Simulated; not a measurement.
A free linear chain of Ti atoms, stretched and compressed along its axis from its relaxed period of 4.460 Å, which holds two evenly spaced atoms, atoms relaxed at each length.

Method: PBE (plane waves to 420 eV, PAW). Mesh 1×1×66. Collinear spin, started with parallel moments, and moments remain. It repeats along c; a and b span vacuum. A hypothetical model. Only distortions within the start's symmetry and period were free. Pairing along the axis, which can open a gap, is among the distortions not tried. No Hubbard term is applied. Fermi–Dirac width 0.02 eV. Buckling under compression is shut out by symmetry and the short period. Energies are free energies at a Fermi–Dirac width of 0.02 eV, from the unstrained cell.

```
strain (%)  energy (meV a period)  axial force (nN)
----------  ---------------------  ----------------
-3.0                          +29             -0.72
-1.5                           +7             -0.34
0.0                             0              0.00
+1.5                           +6             +0.30
+3.0                          +24             +0.55
```

The slope of the force at zero strain is 21 nN.
